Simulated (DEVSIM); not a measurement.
Device: TiN/Si3N4/p-Ge capacitor, at 300 K.

```tsv
layer (left to right)	material	thickness (nm)	Na (cm⁻³)
1	Si3N4	20.0	-
2	Ge	6000	9.9e15
```

Metal gate on the left, work function 4.7 eV. Fixed charge at the semiconductor interface -5.3e11 cm⁻² (in units of +e); no interface traps.

Constants are typed, rounded textbook-type inputs, not results; the design itself was drawn at random and stands for no fabricated device. Values at 300 K.

```
parameter      Si3N4       Ge
-------------  -----  -------
gap (eV)         5.1    0.664
affinity (eV)    2.1        4
permittivity     7.5       16
Nc (cm⁻³)          -  1.04e19
Nv (cm⁻³)          -     6e18
```

Model (solved in DEVSIM): 1D Poisson equation in equilibrium, Boltzmann statistics, complete ionisation; no quantum confinement or tunnelling. Metal contacts follow the ideal Schottky-Mott rule: no Fermi-level pinning, no interface dipoles.

Give the band bending (positive: bands bend down) and minority sheet density.


```tsv
Vg (V)	ψs (V)	minority carriers (cm⁻²)
-0.3	-0.152	< 1e8
-0.15	-0.139	< 1e8
0	-0.122	< 1e8
0.15	-0.099	< 1e8
0.3	-0.064	< 1e8
0.45	-0.004	< 1e8
0.6	0.091	< 1e8
0.75	0.207	2.1e8
0.9	0.326	1.4e10
1.05	0.398	1.5e11
1.2	0.431	3.9e11
1.35	0.451	6.6e11
1.5	0.466	9.4e11
1.65	0.477	1.2e12
1.8	0.487	1.5e12
1.95	0.495	1.8e12
```
